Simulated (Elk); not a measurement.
Band structure of MoSi₂ (P1, 3 atoms in the cell).

```
MoSi2
1.0
   -1.60500     1.60500     3.92500
    1.60500    -1.60500     3.92500
    1.60500     1.60500    -3.92500
Si Mo
2 1
Cartesian
  0.03666  -0.01857   5.18701
  0.05327   0.03761   2.60511
 -0.08992  -0.01904   0.05789
```

Level of theory: Elk with PBE, all-electron FP-LAPW, Elk's shipped species files, default APW+lo basis.

Settings: xctype = 20; swidth = 0.00367493 Ha; ngridk = 5 5 7; rmtscf = 0.92; maxscl = 100.

The starting cell has typed, rounded lattice constants, without a prior relaxation at this level. Its atoms were displaced at random from the sites of space group no. 139. Spin polarisation is off. Values depend on the basis (sphere radii, cutoffs, local orbitals), which need not be converged.

Levels in eV from the Fermi level, bands 8 to 15:
| point | 8 | 9 | 10 | 11 | 12 | 13 | 14 | 15 |
|---|---|---|---|---|---|---|---|---|
| Γ | -3.11 | -2.64 | -2.54 | 0.31 | 2.99 | 3.28 | 3.63 | 3.74 |
| X | -5.20 | -4.38 | -3.02 | -1.22 | 2.28 | 2.69 | 3.07 | 3.61 |
| Y | -4.45 | -3.80 | -2.89 | -1.80 | 1.77 | 2.07 | 2.61 | 4.98 |
| S | -2.90 | -2.36 | -2.27 | -0.40 | 1.53 | 2.85 | 4.00 | 4.28 |
| Z | -2.21 | -0.80 | -0.71 | -0.37 | -0.20 | 0.57 | 4.67 | 5.22 |
| S1 | -2.90 | -2.36 | -2.27 | -0.40 | 1.53 | 2.85 | 4.00 | 4.28 |
| N | -4.50 | -2.61 | -2.48 | -0.52 | 2.20 | 3.01 | 4.05 | 4.33 |
| P | -6.04 | -2.74 | -2.08 | -2.05 | 0.33 | 2.28 | 3.90 | 4.13 |
| Y1 | -4.46 | -3.81 | -2.88 | -1.80 | 1.76 | 2.08 | 2.58 | 4.94 |

Bands cross the Fermi level along this path, so the cell is metallic at this level.
